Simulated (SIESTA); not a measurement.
**A self-consistent single point of CsPbCl3 (P4mm, 5 atoms in the cell) with SIESTA**

Level of theory: GGA PBE, numerical atomic orbitals DZP, PseudoDojo PBE standard norm-conserving potentials (rewritten from UPF to PSML) run with SIESTA.

Input as run:

```
# files in the folder: Cs.psml Pb.psml Cl.psml (PseudoDojo PBE standard)
SystemName  CsPbCl3
SystemLabel CsPbCl3

NumberOfAtoms                5
NumberOfSpecies              3
%block ChemicalSpeciesLabel
  1 55 Cs
  2 82 Pb
  3 17 Cl
%endblock ChemicalSpeciesLabel
LatticeConstant              5.638050 Ang
%block LatticeVectors
     1.000000000    0.000000000    0.000000000
     0.000000000    1.000000000    0.000000000
     0.000000000    0.000000000    1.000000000
%endblock LatticeVectors
AtomicCoordinatesFormat      Ang
%block AtomicCoordinatesAndAtomicSpecies
     0.000000000    0.000000000    0.049998227  1
     2.819025000    2.819025000    2.819025000  2
     2.819025000    0.000000000    2.819025000  3
     0.000000000    2.819025000    2.819025000  3
     2.819025000    2.819025000    0.000000000  3
%endblock AtomicCoordinatesAndAtomicSpecies

XC.functional                GGA
XC.authors                   PBE
PAO.BasisSize                DZP
PAO.EnergyShift              0.01 Ry
MeshCutoff                   300 Ry
%block kgrid.MonkhorstPack
    5   0   0  0.0
    0   5   0  0.0
    0   0   5  0.0
%endblock kgrid.MonkhorstPack
OccupationFunction           FD
ElectronicTemperature        50.0 meV

MaxSCFIterations             150
SCF.Mixer.Method             Broyden
SCF.Mixer.Weight             0.2
SCF.Mixer.History            8
SCF.DM.Tolerance             1.0E-04
Diag.ParallelOverK           true
WriteForces                  true
```

Output, abridged:

```
reinit: Reading from file input.fdf

reinit: System Name: CsPbCl3
reinit: System Label: CsPbCl3

coor:   Atomic-coordinates input format  =     Cartesian coordinates
coor:                                          (in Angstroms)

siesta: Atomic coordinates (Bohr) and species
siesta:      0.00000   0.00000   0.09448  1        1
siesta:      5.32719   5.32719   5.32719  2        2
siesta:      5.32719   0.00000   5.32719  3        3
siesta:      0.00000   5.32719   5.32719  3        4
siesta:      5.32719   5.32719   0.00000  3        5

siesta: System type = bulk

initatomlists: Number of atoms, orbitals, and projectors:      5    66    98

siesta: ******************** Simulation parameters ****************************
redata: Spin configuration                          = none
redata: Time-Reversal Symmetry                      = T
redata: Number of Atomic Species                    =        3
redata: Mesh Cutoff                                 =   300.0000 Ry
redata: Net charge of the system                    =     0.0000 |e|
redata: Min. number of SCF Iter                     =        0
redata: Max. number of SCF Iter                     =      150
redata: SCF convergence failure will abort job
redata: SCF mix quantity                            = Hamiltonian
redata: Mix DM or H after convergence               =   F
redata: Recompute H after scf cycle                 =   F
redata: Mix DM in first SCF step                    =   T
redata: No kicks to SCF
redata: DM Mixing Weight for Kicks                  =     0.5000
redata: Require Harris convergence for SCF          =   F
redata: Harris energy tolerance for SCF             =     0.000100 eV
redata: Require DM convergence for SCF              =   T
redata: DM tolerance for SCF                        =     0.000100
redata: Require EDM convergence for SCF             =   F
redata: EDM tolerance for SCF                       =     0.001000 eV
redata: Require H convergence for SCF               =   T
redata: Hamiltonian tolerance for SCF               =     0.001000 eV
redata: Require (free) Energy convergence for SCF   =   F
redata: (free) Energy tolerance for SCF             =     0.000100 eV
redata: Using DFT-D3 dispersion                     =   F
redata: Using Saved Data (generic)                  =   F
redata: Method of Calculation                       = Diagonalization
redata: Electronic Temperature                      =   580.2259 K
redata: Number of TDED substeps                     =        3
redata: Dynamics option                             = Single-point calculation
redata: Save all siesta data in one NC              =   F
redata: ***********************************************************************

%block SCF.Mixers
  Broyden
%endblock SCF.Mixers

%block SCF.Mixer.Broyden
  # Mixing method
  method broyden

  # Mixing options
  weight 0.2000
  weight.linear 0.2000
  weight.prime 0.2000
  history 8
%endblock SCF.Mixer.Broyden

DM_history_depth set to one: no extrapolation allowed by default for geometry relaxation
Size of DM history Fstack: 1
Total number of electrons:    44.000000
Total ionic charge:    44.000000

* ProcessorY, Blocksize:    1  64

* Orbital distribution balance (max,min):    66    66

 Kpoints in:           75 . Kpoints trimmed:           63

siesta: k-grid: Number of k-points = 63
siesta: k-points from Monkhorst-Pack grid
siesta: k-cutoff (effective) =    14.095 Ang
siesta: k-point supercell and displacements
siesta: k-grid:     5     0     0      0.000
siesta: k-grid:     0     5     0      0.000
siesta: k-grid:     0     0     5      0.000

diag: Algorithm                                     = D&C
diag: Parallel over k                               =   F
diag: Use parallel 2D distribution                  =   F
diag: Parallel block-size                           = 64
diag: Parallel distribution                         =     1 x     1
diag: Used triangular part                          = Lower
diag: Absolute tolerance                            =  0.100E-15
diag: Orthogonalization factor                      =  0.100E-05
diag: Memory factor                                 =  1.0000

superc: Internal auxiliary supercell:     5 x     5 x     5  =     125
superc: Number of atoms, orbitals, and projectors:    625   8250  12250

                        Single-point calculation

superc: Internal auxiliary supercell:     5 x     5 x     5  =     125
superc: Number of atoms, orbitals, and projectors:    625   8250  12250

outcell: Unit cell vectors (Ang):
        5.638050    0.000000    0.000000
        0.000000    5.638050    0.000000
        0.000000    0.000000    5.638050

outcell: Cell vector modules (Ang)   :    5.638050    5.638050    5.638050
outcell: Cell angles (23,13,12) (deg):     90.0000     90.0000     90.0000
outcell: Cell volume (Ang**3)        :    179.2201
new_DM -- step:     1
Initializing Density Matrix...

Attempting to read DM from file... Failed...
DM filled with atomic data:

InitMesh: MESH = 60 x 60 x 60 = 216000
InitMesh: Mesh cutoff (required, used) =   300.000   313.002 Ry

stepf: Fermi-Dirac step function

        iscf     Eharris(eV)        E_KS(eV)     FreeEng(eV)     dDmax    Ef(eV) dHmax(eV)
   scf:    1    -3887.838977    -3880.201163    -3880.201163  0.776955 -3.405803  4.537121
   scf:    2    -3880.990773    -3880.620326    -3880.620326  0.041198 -3.309856  3.072744
   scf:    3    -3881.028517    -3880.883768    -3880.883768  0.071129 -3.549976  0.570563
   scf:    4    -3880.908870    -3880.898524    -3880.898524  0.024685 -3.792412  0.136953
   scf:    5    -3880.899399    -3880.899147    -3880.899147  0.005046 -3.846537  0.018208
   scf:    6    -3880.899303    -3880.899234    -3880.899234  0.001302 -3.854920  0.005718
   scf:    7    -3880.899243    -3880.899241    -3880.899241  0.000426 -3.857048  0.003195
   scf:    8    -3880.899241    -3880.899241    -3880.899241  0.000087 -3.856635  0.002769
   scf:    9    -3880.899241    -3880.899241    -3880.899241  0.000060 -3.856181  0.002153
   scf:   10    -3880.899242    -3880.899241    -3880.899241  0.000062 -3.855816  0.001320
   scf:   11    -3880.899241    -3880.899241    -3880.899241  0.000028 -3.855554  0.000934

SCF Convergence by DM+H criterion
max |DM_out - DM_in|         :     0.0000280334
max |H_out - H_in|      (eV) :     0.0009343417
SCF cycle converged after 11 iterations

Using DM_out to compute the final energy and forces

siesta: E_KS(eV) =            -3880.8992

siesta: E_KS - E_eggbox =     -3880.8992

siesta: Atomic forces (eV/Ang):
     1   -0.000000   -0.000000   -0.016668
     2    0.000000   -0.000000    0.008033
     3   -0.000000   -0.000000    0.002799
     4    0.000000   -0.000000    0.002799
     5   -0.000000   -0.000000    0.003122
   Tot    0.000000   -0.000000    0.000086
   Max    0.016668
   Res    0.004952    sqrt( Sum f_i^2 / 3N )
   Max    0.016668    constrained

Stress tensor Voigt[x,y,z,yz,xz,xy] (kbar):       -3.94       -3.94       -3.96       -0.00       -0.00        0.00
(Free)E + p*V (eV/cell)    -3880.4580
Target enthalpy (eV/cell)    -3880.8992

siesta: Program's energy decomposition (eV):
siesta: Ebs     =      -616.144044
siesta: Eions   =      5538.817782
siesta: Ena     =      1181.934262
siesta: Ekin    =      1543.371962
siesta: Enl     =        -8.127875
siesta: Eso     =         0.000000
siesta: Edftu   =         0.000000
siesta: DEna    =        26.280685
siesta: DUscf   =         0.945071
siesta: DUext   =         0.000000
siesta: Ex      =     -1008.955513
siesta: Ec      =       -77.530050
siesta: Exc     =     -1086.485564
siesta: Eharris =     -3880.899241
siesta: Etot    =     -3880.899241
siesta: FreeEng =     -3880.899241

siesta: Stress tensor (static) (eV/Ang**3):
siesta:    -0.002457    0.000000   -0.000000
siesta:     0.000000   -0.002457   -0.000000
siesta:    -0.000000   -0.000000   -0.002471

siesta: Cell volume =        179.220122 Ang**3

siesta: Pressure (static):
siesta:                Solid            Molecule  Units
siesta:           0.00002681          0.00002605  Ry/Bohr**3
siesta:           0.00246178          0.00239213  eV/Ang**3
siesta:           3.94419858          3.83260735  kBar
```

The run converged in 11 iterations.

The starting cell has typed, rounded lattice constants, without a prior relaxation at this level. Its lattice was rescaled by up to half a per cent. One atom was moved a little off its site on purpose. Values carry the incompleteness of an atom-centred basis.
